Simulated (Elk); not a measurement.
**Converging the basis cutoff: GaSb (R3m, 2 atoms in the cell)**

```
GaSb
1.0
    0.00000     3.06525     3.06525
    3.06525     0.00000     3.06525
    3.06525     3.06525     0.00000
Ga Sb
1 1
Direct
  0.00471   0.00471   0.00471
  0.25000   0.25000   0.25000
```

Level of theory: PBEsol, all-electron FP-LAPW, Elk's shipped species files, LAPW+lo basis (Elk 10.2.4).

Base settings: xctype = 22; rgkmax = 7.5; stype = 3; swidth = 0.000734986 Ha; ngridk = 3 3 3; gmaxvr = 14 1/bohr; nxoapwlo = 1; rmtscf = 0.92.

The second cell is the first with its lattice scaled by 0.98.

The mesh stays at the base's, so the ladder's end is converged at best in this setting alone.

Only quantities that move along the ladder and can be compared are tabulated.

The starting cell has typed, rounded lattice constants, without a prior relaxation at this level. Its lattice was rescaled by up to half a per cent. One atom was moved a little off its site on purpose. Values depend on the basis (sphere radii, cutoffs, local orbitals), which need not be converged. The run gives no clean gap (levels at the Fermi energy touch, overlap or are partly filled at this smearing), which alone does not show that the compound is a metal. Without a gap this mesh is coarse (it stands for a supercell whose shortest vector is 13 Å).

Steps (rgkmax): 4.44; 4.74; 5.03; 5.3; 5.56; 5.81; 6.27; 6.71; 7.12; 7.5; 7.87; 8.22; 8.71; 9.19; 9.92.

### Question
What is the coarsest rgkmax that holds the energy of the compressed cell less the first within 2 meV/atom?

### Answer
Not settled: the last two steps still differ by 2.4 meV/atom, over half the tolerance, so the ladder does not show it.

### Question
What is the coarsest rgkmax that holds the free energy within 5 meV/atom?

### Answer
Not settled: the last two steps still differ by 17 meV/atom, over half the tolerance, so the ladder does not show it.

```csv
rgkmax,free energy less the last step's (meV/atom),energy of the compressed cell less the first (meV/atom)
4.44,7326.36,-485.11
4.74,5946.71,-398.45
5.03,4412.67,-294.10
5.3,3518.57,-273.57
5.56,2719.37,-188.18
5.81,2028.89,-91.92
6.27,1168.66,48.64
6.71,677.99,79.50
7.12,432.04,13.63
7.5,244.06,31.66
7.87,150.42,23.29
8.22,92.46,24.49
8.71,41.82,25.24
9.19,16.53,27.90
9.92,0.00,30.27
```
